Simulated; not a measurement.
Effective masses and thermopower of ZnTe under load (space group I-4m2)

Given:

```xyz
2
Lattice="0.0000 3.1573 2.9447 3.1573 0.0000 2.9447 3.1573 3.1573 0.0000" Properties=species:S:1:pos:R:3 pbc="T T T"
Zn     3.1573     3.1573     2.9447
Te     1.5786     1.5786     1.4724
```

Computed with r2SCAN with spin-orbit coupling, rigid bands (plane waves, PAW). Condition of this run: biaxial stress xx = yy = -2 GPa (compression positive) (the target of the relaxation). Geometry: cell and atoms relaxed with r2SCAN, then loaded as said.

The band gap is 1.27 eV. The electron conductivity mass (300 K, dilute) is 0.109 (x), 0.109 (y), 0.113 (z) mₑ and the hole conductivity mass (300 K, dilute) is 0.49 (x), 0.49 (y), 0.23 (z) mₑ. The effective density of states N_c (300 K) comes out as 8.8e17 cm⁻³ and the effective density of states N_v (300 K) comes out as 4.5e18 cm⁻³. The density-of-states mass, electrons comes out as 0.107 mₑ and the density-of-states mass, holes is 0.32 mₑ. The Seebeck coefficient, n-type 1e19 cm⁻³, 300 K is -70 μV/K and the best n-type power factor at 300 K for τ = 10 fs (best axis; densities from 1e16 to 1e21 cm⁻³ tried, whether or not they can be reached) is 14.5 μW/(cm·K²) at 3e20 cm⁻³. The Seebeck coefficient, p-type 1e19 cm⁻³, 300 K is 190 μV/K and the best p-type power factor at 300 K for τ = 10 fs (best axis; densities from 1e16 to 1e21 cm⁻³ tried, whether or not they can be reached) comes out as 5.1 μW/(cm·K²) at 3e20 cm⁻³.

Rigid bands; masses and Seebeck coefficients take one relaxation time τ for all states and one kind of carrier; polarons and phonon drag are left out.
